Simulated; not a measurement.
Base system: KNbO₃ in the cubic perovskite structure (space group Pm-3m, No. 221; a = 4.026 Å).

(Cell as relaxed with PBE.)

Levels (PAW): PBE (420 eV, scalar-relativistic without spin-orbit coupling); r2SCAN (500 eV, no SOC).

Each level relaxes its own structure.

```json
[
 {"base": "volume per atom", "PBE": "13.06 Å³", "r2SCAN": "12.76 Å³"},
 {"base": "lattice parameter a", "PBE": "4.026 Å", "r2SCAN": "3.996 Å"},
 {"base": "band gap", "PBE": "1.53 eV", "r2SCAN": "1.95 eV"}
]
```

It is then changed as follows: a hydrostatic pressure of 15 GPa.

```
quantity                                   PBE           r2SCAN
-----------------------------  ---------------  ---------------
shortest interatomic distance          1.965 Å          1.954 Å
band gap                               1.68 eV          2.10 eV
gap character                  indirect, R → Γ  indirect, R → Γ
smallest direct gap                    2.31 eV          2.76 eV
```

PBE's shortest interatomic distance lies 0.011 Å above r2SCAN's (0.5 %); PBE's band gap lies 0.428 eV below r2SCAN's; PBE's smallest direct gap lies 0.45 eV below r2SCAN's; the two agree on the gap character. Neither level is exact; r2SCAN is the comparison here, not a measurement.

Load acts through the strain it causes; cell and atoms are relaxed under it. Whether these cells are dynamically stable was not tested. No other phases were tried under pressure. Many cubic perovskites are stable only at high temperature; tilts and polar distortions were not tested. This is not the structure that KNbO3 has at room temperature and ambient pressure.
